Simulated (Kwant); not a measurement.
Device: π system c1ccncc1 between two chain leads. The π system is taken as planar. Atoms are numbered from 0 in the order of the SMILES. Site energies (eV, carbon 0): [0.0, 0.0, 0.0, -1.35, 0.0, 0.0]. Bonds (i, j, β in eV): (0,1,-2.7) (1,2,-2.7) (2,3,-2.7) (3,4,-2.7) (4,5,-2.7) (5,0,-2.7). Leads: chains of hopping −4.1 eV, joined by −1.4 eV to atoms 0 and 2.

Site energies and bond integrals are typed Hückel values.

Computed with Kwant: Hückel tight-binding model, one pz orbital an atom, one spin, coherent transport at 0 K. Conductance is in e²/h.

Sweep values stay those of the base run.

Base results: transmission at E = 0 0.0020; mean G (e²/h) over the sweep 0.081.

Task: What follows from this one change: contacts moved from atoms [0, 2] to [2, 4]?

Result: transmission at E = 0 little changed (0.0020); mean G over the sweep 0.081 → 0.18 e²/h.

Task: What follows from this one change: contacts moved from atoms [0, 2] to [0, 1]?

Result: transmission at E = 0 0.0020 → 0.031; mean G over the sweep little changed (0.095 e²/h).
